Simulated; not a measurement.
Results of PBEsol (plane waves, PAW) for AlB2-type MgB2.

Numerical settings: plane-wave cutoff 500 eV, 18×18×12 k mesh (along the axes of the cell as run), Fermi–Dirac smearing 0.05 eV, scalar-relativistic PAW data made under PBE.

Computed at the level's own relaxed cell.

Estimate the equilibrium volume per atom, lattice parameter a and lattice parameter c that the calculation returns.


* **equilibrium volume per atom**: 9.47 Å³/atom
* **lattice parameter a**: 3.064 Å
* **lattice parameter c**: 3.495 Å

Measured, for comparison: lattice constant a 3.083 Å, lattice parameter c 3.521 Å (300 K, no zero-point or thermal correction; as tabulated in Loa et al. (2002), arXiv:cond-mat/0206051). Computed (rounded) less measured: lattice constant a -0.6 %, lattice parameter c -0.7 %. A static lattice is as a rule a little smaller and stiffer than an uncorrected measurement, which can account for part of this.

The computed numbers hold no vibrational or temperature effects.

Cost on a shared machine: around 18 core-seconds (rough).
